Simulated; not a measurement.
Starting geometry of a relaxation of a model of amorphous Si24O51Sc2, as a machine-learned potential (CHGNet) left it. It is a model cell: composition and starting density were chosen by hand, and all elements were melted together.

```xyz
77
Lattice="10.4835 0.0000 0.0000 0.0000 10.4835 0.0000 0.0000 0.0000 10.4835" Properties=species:S:1:pos:R:3 pbc="T T T"
Si     4.8325     1.2403     5.0292
Si     0.8666     9.9425     6.2583
Si     7.9832     7.8579     4.0281
Si     6.7907     1.4523     8.0387
Si     1.4887     5.8543     0.5488
Si     8.8356     4.9231     3.8651
Si     5.0906     7.0277     4.6529
Si     2.9326     2.5004     3.0693
Si     1.0135     0.1705     3.1004
Si     6.5509     0.2988     0.3591
Si     9.8705     4.4918     9.2853
Si     1.0767     4.1494     4.9754
Si     2.8618     9.3296     8.5286
Si     0.9292     8.9342     0.6007
Si     6.1700     7.5743    10.3329
Si     5.0849     7.1940     7.7743
Si     7.6316     5.0287     0.8870
Si     3.8084     1.4505     7.8748
Si     7.3835     2.6891     5.5822
Si     8.9881     9.8570     1.8871
Si     7.2551    10.4110     5.4955
Si     0.8402     2.2902     7.5866
Si     5.0967     3.0992     0.8853
Si     4.1524     5.4521     9.6942
O      4.6789     5.6454     8.1476
O      9.8685     9.5143     0.5436
O      6.3886     7.6037     8.7004
O      1.7792     9.3204     9.7490
O      8.0737     1.2904     5.0191
O      8.9097     6.4958     4.5569
O     10.4426     8.5905     6.3851
O      7.3054     6.6272     0.5854
O      5.2801     2.0924     8.1714
O      1.3390     5.7280     5.3836
O      8.6277     8.4423     2.6614
O      3.9137     1.4070     3.7351
O      3.8009     8.0311     8.3561
O      7.6768     0.2536     1.5360
O      7.2771     0.8800     9.4843
O      5.4419     7.4150     6.2261
O      2.4059     3.6875     4.1146
O      3.7731     7.8035     4.0783
O      0.8262     3.2296     6.2471
O     10.2861     4.2020     3.9633
O      0.8003     7.3332     0.5777
O      6.9387     0.1050     7.0929
O      1.2438    10.3000     4.6863
O      7.8631     4.0544     4.8399
O      3.8321     3.1971     1.9231
O      2.2069     9.5180     7.0672
O      2.1421     5.6532     1.9976
O      7.6147     2.6515     7.2269
O      4.8240     6.6590     0.1449
O      8.0219     9.0146     5.1828
O      1.6154     1.6371     2.6606
O      8.3900     4.4247    10.0449
O      9.8840     0.2794     2.8943
O      5.7860     2.5537     5.2598
O      1.5759     9.5422     2.0047
O      3.8196     1.0902     6.2839
O      0.3333     4.8014     0.1005
O      5.7884    10.4213     4.7653
O      5.4550     1.4872     0.7385
O      3.8192     0.1285     8.8275
O      8.4738     5.0649     2.3086
O      6.4144     3.9945     1.2971
O      0.3160     0.8129     7.0642
O      4.6299     5.4809     4.4414
O      6.0530     9.1809     0.2807
O      4.5269     3.9088    10.0683
O      6.4876     7.3247     3.8102
O      9.9222     5.6015     8.0650
O      2.5612     5.6970     9.8003
O     10.3486     3.0153     8.6783
O      2.3986     2.2527     8.1443
Sc     2.8551     6.0661     3.7710
Sc    10.2800     6.6727     6.4441
```

The numbers are results of PBE, scalar-relativistic without spin-orbit coupling (plane waves to 420 eV, PAW), not measurements. Sampling: the zone centre alone; Fermi-Dirac width 0.02 eV; no spin polarisation. The cell may change its shape at fixed volume.

Bonds are counted up to Si-Si 2.60 Å, Si-O 1.90 Å, Si-Sc 2.93 Å, O-O 1.58 Å, O-Sc 2.60 Å, Sc-Sc 3.41 Å. Two cations that share two anions don't count as bonded, nor two that share one unless they lie closer than Si-Si 2.38 Å, Si-Sc 2.85 Å, Sc-Sc 3.32 Å.

Q: What does the relaxation do?

A: The energy falls by 16 meV/atom in 14 steps, and the largest force component goes from 0.32 to 0.029 eV/Å. The calculation finished and met its thresholds. Stress components of up to 0.7 GPa stay. Mean coordination at one set of cut-offs (metal atoms count anions alone where O, N, F or Cl are present): Si 4.00 to 4.00, O 2.06 to 2.06, Sc 4.50 to 4.50.

Q: Which 6 atoms move most, and how (Å, apart from the cell's own change and a common shift)?

A: 
```
atom     dx     dy     dz
----  -----  -----  -----
O64   -0.70   0.24  -0.02
O75   -0.01   0.40  -0.42
O28   -0.12  -0.37  -0.12
O37    0.23   0.32   0.02
O43   -0.37   0.10  -0.10
O52   -0.36   0.06  -0.09
```
